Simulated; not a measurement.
Start of a relaxation of (SiC)4/(GaN)4 wurtzite (10-10) superlattice on GaN -1.0% (SiC held in this type, which need not be the stable form):

```
CELL_PARAMETERS angstrom
      3.18595     0.00000     0.00000
      0.00000     5.19129     0.00000
      0.00000     0.00000    21.71822
ATOMIC_POSITIONS crystal
  Si 0.00000 0.00000 0.00000
  C  0.00000 0.37600 0.00000
  Si 0.50000 0.50000 0.04026
  C  0.50000 0.87600 0.04026
  Si 0.50000 0.00000 0.12078
  C  0.50000 0.37600 0.12078
  Si 0.00000 0.50000 0.16104
  C  0.00000 0.87600 0.16104
  Si 0.00000 0.00000 0.24156
  C  0.00000 0.37600 0.24156
  Si 0.50000 0.50000 0.28182
  C  0.50000 0.87600 0.28182
  Si 0.50000 0.00000 0.36234
  C  0.50000 0.37600 0.36234
  Si 0.00000 0.50000 0.40260
  C  0.00000 0.87600 0.40260
  Ga 0.00000 0.00000 0.48593
  N  0.00000 0.37600 0.48593
  Ga 0.50000 0.50000 0.52900
  N  0.50000 0.87600 0.52900
  Ga 0.50000 0.00000 0.61515
  N  0.50000 0.37600 0.61515
  Ga 0.00000 0.50000 0.65822
  N  0.00000 0.87600 0.65822
  Ga 0.00000 0.00000 0.74437
  N  0.00000 0.37600 0.74437
  Ga 0.50000 0.50000 0.78745
  N  0.50000 0.87600 0.78745
  Ga 0.50000 0.00000 0.87359
  N  0.50000 0.37600 0.87359
  Ga 0.00000 0.50000 0.91667
  N  0.00000 0.87600 0.91667
```

These are PBE (plane waves to 420 eV, PAW) values and carry that method's errors. No spin–orbit coupling. Its k-point mesh 8×5×1, Fermi–Dirac width 0.01 eV.

Held fixed: cell quantities a, b, angles; free forces relaxed under 0.02 eV/Å.

**Question.** What does it relax into, and how much energy is released?

**Answer.** The energy falls by 0.588 eV, and the end has space group Pmc2_1, which the start had and the run cannot lower.

```
CELL_PARAMETERS angstrom
      3.18595     0.00000     0.00000
      0.00000     5.19129     0.00000
      0.00000     0.00000    21.80315
ATOMIC_POSITIONS crystal
  Si 0.00000 0.99336 0.99846
  C  0.00000 0.35931 0.00202
  Si 0.50000 0.48560 0.03975
  C  0.50000 0.86099 0.03656
  Si 0.50000 0.98740 0.11947
  C  0.50000 0.36214 0.12191
  Si 0.00000 0.48665 0.16131
  C  0.00000 0.86184 0.15909
  Si 0.00000 0.98665 0.24129
  C  0.00000 0.36184 0.24350
  Si 0.50000 0.48740 0.28312
  C  0.50000 0.86214 0.28068
  Si 0.50000 0.98560 0.36284
  C  0.50000 0.36099 0.36603
  Si 0.00000 0.49336 0.40413
  C  0.00000 0.85931 0.40058
  Ga 0.00000 0.00272 0.48594
  N  0.00000 0.39088 0.48355
  Ga 0.50000 0.51434 0.52889
  N  0.50000 0.89169 0.53189
  Ga 0.50000 0.01330 0.61618
  N  0.50000 0.39164 0.61382
  Ga 0.00000 0.51420 0.65773
  N  0.00000 0.89195 0.65987
  Ga 0.00000 0.01420 0.74487
  N  0.00000 0.39195 0.74273
  Ga 0.50000 0.51330 0.78642
  N  0.50000 0.89164 0.78877
  Ga 0.50000 0.01434 0.87370
  N  0.50000 0.39169 0.87071
  Ga 0.00000 0.50272 0.91665
  N  0.00000 0.89088 0.91905
```
